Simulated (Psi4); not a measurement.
Psi4 1.11, PBE0/def2-svp: Ge(H)2(F)(OH) ([OH][GeH2][F]), 6 atoms. The geometry is a generated start, not checked to be a minimum at this level.

```
Quantity                              Value
--------------------------  ---------------
task                                 energy
method                                 pbe0
basis                              def2-svp
memory                                 3 GB
maxiter                                 100
keys of the molecule block      symmetry c1
scf_type                       df (default)
e_convergence               1e-06 (default)
d_convergence               1e-06 (default)
dft_radial_points              75 (default)
dft_spherical_points          302 (default)
basis functions                          75
grid points                          130641
```

```xyz
6

Ge    -0.4347    -0.1549     0.0008
O      1.2157    -0.3058    -0.4588
F     -0.6562     1.5505     0.2823
H     -1.2382    -0.5080    -1.1998
H     -0.7541    -0.7653     1.3312
H      1.8674     0.1835     0.0443
```

With the defaults (diis = true, scf_initial_accelerator = adiis, damping_percentage = 0, guess = auto, which took SAD, soscf = false, soscf_start_convergence = 0.01, level_shift = 0, level_shift_cutoff = 0.01, diis_max_vecs = 10) it converges in 9 SCF iterations. One run each on 2 threads, with these changes:
- soscf = true, soscf_start_convergence = 0.1
- level_shift = 0.5, level_shift_cutoff = 0.001
- guess = modhuckel
- guess = huckel
- diis = false, scf_initial_accelerator = none, damping_percentage = 60
- guess = sapgau
- diis_max_vecs = 3
- scf_initial_accelerator = none
- damping_percentage = 60

Question: Which of these changes keep the SCF from converging, or lead it to another solution?

Answer: No convergence: diis = false, scf_initial_accelerator = none, damping_percentage = 60 (the run ends without SCF convergence in 100 iterations). The rest reach the solution of the defaults.

```
setting                                                                SCF iterations  JK calls             end
---------------------------------------------------------------------  --------------  --------  --------------
soscf = true, soscf_start_convergence = 0.1                                         6        22   same solution
the defaults                                                                        9        10   same solution
guess = modhuckel                                                                   9        33   same solution
level_shift = 0.5, level_shift_cutoff = 0.001                                       9        10   same solution
guess = sapgau                                                                      9         9   same solution
scf_initial_accelerator = none                                                      9        10   same solution
guess = huckel                                                                      9        33   same solution
diis_max_vecs = 3                                                                  11        12   same solution
damping_percentage = 60                                                            80        81   same solution
diis = false, scf_initial_accelerator = none, damping_percentage = 60             100       101  no convergence
```

An SOSCF iteration holds several JK calls; a Hückel guess adds calls on atoms.
